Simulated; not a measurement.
Some atoms of an NVE trajectory of WSe2 (2H layers), cell W32Se64, begun in the crystal structure [in the run: it stayed crystalline; mean temperature 1156 K (target 1170 K); density 9.14 g/cm³, volume +3 % from the start crystal's; under uneven stress (diagonal components 1.4 GPa apart)]; time step 3.0 fs, velocity Verlet. These are PBE + D3(BJ), large-core Se (plane waves, PAW) values and carry that method's errors. On the run's last frame a denser k-mesh moved the forces by 0.040 eV/Å rms, the static pressure by -0.39 GPa and the free energy by -21 meV/atom, which is about how far such values are converged.

| atom | mass (u) | x y z (Å) | v (Å/fs) | F (eV/Å) |
|---|---|---|---|---|
| W9 | 183.840 | 1.86393 0.86248 9.96931 | -0.002028 0.001430 -0.002838 | -2.3896 -1.9076 1.1795 |
| Se13 | 78.971 | 1.81996 6.80731 5.15500 | 0.004618 0.009393 0.002123 | -1.4588 -2.4341 1.8064 |
| Se55 | 78.971 | 8.24270 4.80148 8.07839 | 0.001359 -0.000562 -0.005369 | 0.4132 -1.1440 0.5809 |
| Se64 | 78.971 | 8.49170 6.59901 1.66808 | 0.002061 0.003020 -0.002832 | -0.5320 0.6994 -0.7087 |
| Se68 | 78.971 | 6.61797 9.59069 1.78703 | -0.002545 -0.003852 0.004941 | 0.9115 -0.4421 -0.9496 |
| W69 | 183.840 | 8.26160 6.57008 9.87989 | 0.000520 -0.002592 -0.003535 | -0.3563 0.5766 -0.4625 |
| Se73 | 78.971 | 11.63453 0.75468 5.08530 | -0.002719 -0.001163 -0.000828 | 1.0123 1.3981 1.3894 |
| Se74 | 78.971 | 10.02033 1.79259 11.69062 | -0.000212 0.003135 0.004098 | 0.0557 0.9960 -2.0846 |

Task: Give their positions one step later.

Result: x' = x + vΔt + FΔt²/(2m), with 1 eV/(Å·u) = 0.0096485 Å/fs².
| atom | x' y' z' (Å) |
|---|---|
| W9 | 1.85728 0.86632 9.96108 |
| Se13 | 1.83301 6.83415 5.16236 |
| Se55 | 8.24700 4.79917 8.06260 |
| Se64 | 8.49759 6.60845 1.65919 |
| Se68 | 6.61084 9.57889 1.80134 |
| W69 | 8.26307 6.56244 9.86918 |
| Se73 | 11.62693 0.75196 5.08357 |
| Se74 | 10.01973 1.80254 11.70177 |
